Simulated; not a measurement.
**Harmonic thermodynamics of AlAs in the zinc blende structure**

Per mole of formula units at the relaxed static volume; finite displacements on a 6×6×6 mesh, LDA density-functional theory (plane waves, PAW), k mesh 6×6×6; sums on an interpolated 12×12×12 mesh. Dynamical quadrupoles are not included, which affects long acoustic waves in this non-centrosymmetric crystal. Zero-point energy 8.49 kJ/mol.

```json
[
 {"T (K)": "100", "F_vib (kJ/mol)": "7.88", "S (J/mol/K)": "16.5", "C_V (J/mol/K)": "23.3"},
 {"T (K)": "150", "F_vib (kJ/mol)": "6.77", "S (J/mol/K)": "27.8", "C_V (J/mol/K)": "32.5"},
 {"T (K)": "200", "F_vib (kJ/mol)": "5.12", "S (J/mol/K)": "38.0", "C_V (J/mol/K)": "38.3"},
 {"T (K)": "250", "F_vib (kJ/mol)": "…", "S (J/mol/K)": "…", "C_V (J/mol/K)": "…"},
 {"T (K)": "300", "F_vib (kJ/mol)": "0.44", "S (J/mol/K)": "54.8", "C_V (J/mol/K)": "44.0"},
 {"T (K)": "400", "F_vib (kJ/mol)": "-5.72", "S (J/mol/K)": "67.8", "C_V (J/mol/K)": "46.4"},
 {"T (K)": "600", "F_vib (kJ/mol)": "-21.33", "S (J/mol/K)": "87.1", "C_V (J/mol/K)": "48.3"},
 {"T (K)": "800", "F_vib (kJ/mol)": "-40.21", "S (J/mol/K)": "101.1", "C_V (J/mol/K)": "49.0"},
 {"T (K)": "1000", "F_vib (kJ/mol)": "-61.56", "S (J/mol/K)": "112.0", "C_V (J/mol/K)": "49.3"}
]
```

Some entries are withheld; supply them.


- 250, F_vib (kJ/mol): 2.99
- 250, S (J/mol/K): 47.0
- 250, C_V (J/mol/K): 41.8

No phase change or melting is allowed for: the numbers belong to this structure as given.

The program is an electronic-structure code.
